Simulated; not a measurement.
A structure of Mg-slab on GaN-ML (a run towards one local minimum of the spacing) (with Ga/N of the lower layer towards Mg of the upper; GaN-ML a predicted or substrate-bound sheet, here free; layers strained to one cell) off equilibrium:

```yaml
crystal:
  lattice:
    - [3.20705, 0.00000, 0.00000]
    - [-1.60352, 2.77738, 0.00000]
    - [0.00000, 0.00000, 28.78000]
  atoms:
    - { symbol: Ga, position: [0.33333, 0.66667, 0.31272] }
    - { symbol: N, position: [0.66666, 0.33333, 0.31272] }
    - { symbol: Mg, position: [0.33333, 0.66667, 0.42043] }
    - { symbol: Mg, position: [0.66666, 0.33333, 0.50938] }
    - { symbol: Mg, position: [0.33333, 0.66667, 0.59833] }
    - { symbol: Mg, position: [0.66666, 0.33333, 0.68728] }
```

These are PBE (plane waves to 420 eV, PAW) values and carry that method's errors. Scalar-relativistic, without spin–orbit coupling. Its k-point mesh 15×15×1, Fermi–Dirac width 0.05 eV. A dipole correction is on.

### Question
What forces act on the atoms (eV/Å, in the order given)?

### Answer
```csv
atom,Fx,Fy,Fz
Ga1,0.000,0.000,-0.118
N2,0.000,0.000,-0.289
Mg3,0.000,0.000,0.313
Mg4,0.000,0.000,0.043
Mg5,0.000,0.000,-0.049
Mg6,0.000,0.000,0.100
```
